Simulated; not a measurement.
Cell of AlAs/InP zinc blende (001) superlattice Al6In6As7P5 on InP, with like interfaces, relaxed at this level with a, b, angles of the cell held:

```
CELL_PARAMETERS angstrom
      4.21475     0.00000     0.00000
      0.00000     4.21475     0.00000
      0.00000     0.00000    34.56241
ATOMIC_POSITIONS crystal
  Al 0.00000 0.00000 0.04338
  As 0.50000 0.00000 0.08319
  Al 0.50000 0.50000 0.12295
  As 0.00000 0.50000 0.16271
  Al 0.00000 0.00000 0.20246
  As 0.50000 0.00000 0.24221
  Al 0.50000 0.50000 0.28196
  As 0.00000 0.50000 0.32170
  Al 0.00000 0.00000 0.36146
  As 0.50000 0.00000 0.40122
  Al 0.50000 0.50000 0.44103
  As 0.00000 0.50000 0.48012
  In 0.00000 0.00000 0.52678
  P  0.50000 0.00000 0.56986
  In 0.50000 0.50000 0.61299
  P  0.00000 0.50000 0.65605
  In 0.00000 0.00000 0.69913
  P  0.50000 0.00000 0.74221
  In 0.50000 0.50000 0.78529
  P  0.00000 0.50000 0.82837
  In 0.00000 0.00000 0.87142
  P  0.50000 0.00000 0.91455
  In 0.50000 0.50000 0.95763
  As 0.00000 0.50000 0.00429
```

Method: PBE (plane waves to 420 eV, PAW). Scalar-relativistic, without spin–orbit coupling. Its k-point mesh 6×6×1, Fermi–Dirac width 0.01 eV.

Task: Give the plane-averaged electrostatic potential energy of an electron along the normal (the smooth PAW potential), about its mean over the cell.

Result: 
```
z (Å) | V (eV)
    0.000 | ############################## 2.30
    0.432 | ######################### 1.61
    0.720 | ################# 0.31
    1.152 | #################### 0.82
    1.584 | ####################### 1.22
    1.872 | #################### 0.83
    2.304 | ################# 0.37
    2.736 | ############################ 2.03
    3.024 | ############################ 2.00
    3.456 | ################# 0.34
    3.888 | #################### 0.86
    4.320 | ####################### 1.24
    4.608 | #################### 0.86
    5.040 | ################# 0.33
    5.472 | ############################ 1.99
    5.760 | ############################ 2.02
    6.192 | ################# 0.37
    6.624 | #################### 0.82
    6.912 | ####################### 1.23
    7.345 | ##################### 0.89
    7.777 | ################# 0.30
    8.065 | ######################## 1.44
    8.497 | ############################ 2.05
    8.929 | ################# 0.40
    9.217 | ################# 0.38
    9.649 | ####################### 1.23
   10.081 | ##################### 0.91
   10.513 | ################# 0.27
   10.801 | ######################## 1.40
   11.233 | ############################ 2.07
   11.665 | ################## 0.44
   11.953 | ################# 0.35
   12.385 | ####################### 1.22
   12.817 | ##################### 0.94
   13.105 | ################ 0.21
   13.537 | ####################### 1.35
   13.969 | ############################ 2.10
   14.257 | ###################### 1.09
   14.689 | ################# 0.33
   15.121 | ####################### 1.20
   15.409 | ###################### 1.15
   15.841 | ################ 0.14
   16.273 | ######################## 1.44
   16.561 | ############################## 2.38
   16.993 | ######################### 1.57
   17.425 | ################## 0.53
   17.857 | ###### -1.43
   18.145 | # -2.20
   18.577 | ###### -1.44
   19.009 | ################ 0.12
   19.297 | ######### -0.96
   19.729 |  -2.36
   20.161 | ########### -0.56
   20.449 | ############### 0.08
   20.881 | #### -1.68
   21.313 | # -2.13
   21.602 | ####### -1.24
   22.034 | ############### 0.08
   22.466 | ### -1.94
   22.754 |  -2.30
   23.186 | ############# -0.33
   23.618 | ########### -0.62
   23.906 | ### -1.83
   24.338 | ## -2.05
   24.770 | ############# -0.34
   25.202 | ########### -0.65
   25.490 | ## -2.10
   25.922 | #### -1.67
   26.354 | ################ 0.12
   26.642 | ########## -0.84
   27.074 | # -2.20
   27.506 | ###### -1.45
   27.794 | ############## -0.16
   28.226 | ######### -0.92
   28.658 |  -2.36
   28.946 | ###### -1.44
   29.378 | ############### 0.07
   29.810 | #### -1.67
   30.098 | # -2.22
   30.530 | ####### -1.25
   30.962 | ################ 0.11
   31.394 | ### -1.92
   31.682 |  -2.32
   32.114 | ############# -0.36
   32.546 | ########### -0.60
   32.834 | ### -1.83
   33.266 | ## -2.03
   33.698 | ############## -0.15
   33.986 | #################### 0.79
   34.418 | ########################### 1.92
```
